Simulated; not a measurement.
**Ir under a change: uniaxial strain ε_zz = +3.00 %**

Take Ir in the fcc (Cu type) structure (space group Fm-3m, No. 225; a = 3.8716 Å; relaxed with 0.1 eV smearing) as the base. Axes: x, y, z lie along the cube axes.

The change: the cell is stretched by 3.00 % along z with no lateral relaxation; the atoms relax in the strained cell.

All numbers come from PBE (plane waves to 420 eV, PAW, no SOC). Γ-centred 29×29×29 mesh, Fermi–Dirac width 0.1 eV.

The volume per atom goes up by 0.435 Å³ to 14.94 Å³ and the energy rises by 22 meV/atom. The pressure (mean of the normal stresses, compression positive) goes from zero to -9.3 GPa and the band gap remains zero. The stress (xx, yy, zz, yz, xz, xy; compression positive) amounts to (-6.1, -6.1, -15.8, 0.0, 0.0, 0.0) GPa.

Final structure:

```
Ir
1.0
    0.00000     1.93579     1.99386
    1.93579     0.00000     1.99386
    1.93579     1.93579     0.00000
Ir
1
Direct
  0.00000   0.00000   0.00000
```

Cost of the whole job for the changed cell (relaxation, final SCF and bands): very roughly 30 core-seconds.

No phonon test of stability was made. All final runs are without spin polarisation.

The program is a quantum-chemistry and plane-wave code.
